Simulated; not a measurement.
The parent structure is PbTiO3 (space group P4mm, No. 99).

```xyz
5
Lattice="3.8426 0.0000 0.0000 0.0000 3.8426 0.0000 0.0000 0.0000 4.4859" Properties=species:S:1:pos:R:3 pbc="T T T"
Ti     1.9213     1.9213     2.1310
Pb     0.0000     0.0000     0.1057
O      1.9213     1.9213     3.8721
O      1.9213     0.0000     1.6692
O      0.0000     1.9213     1.6692
```

Cartesian axes are those of the cell as printed.

Calculations: DFT with r2SCAN, PAW potentials and a 500 eV plane-wave cutoff, spin-orbit coupling left out, earlier PAW set.

One thing is altered: tensor shear ε_xz = −2.40 % (engineering shear γ = -0.0480), atoms relaxed at fixed cell.

Task: Predict the stress tensor and what it implies for the stiffness.

Result: Stress of the strained cell less that of the base (GPa, compression positive):
```
   0.43    0.00    2.53
   0.00    0.22    0.00
   2.53    0.00    0.29
```

Then −Δσ/γ with γ = 2ε = -0.0480 gives secant stiffness values (nonlinear terms included at this strain): C55 ≈ 53 GPa.

As a check, the harmonic strain energy −½ V₀ Δσ:ε is 5.0 meV/atom; the computed energy rise is 5.0 meV/atom.

Stability against distortions was not tested. All final runs are without spin polarisation.
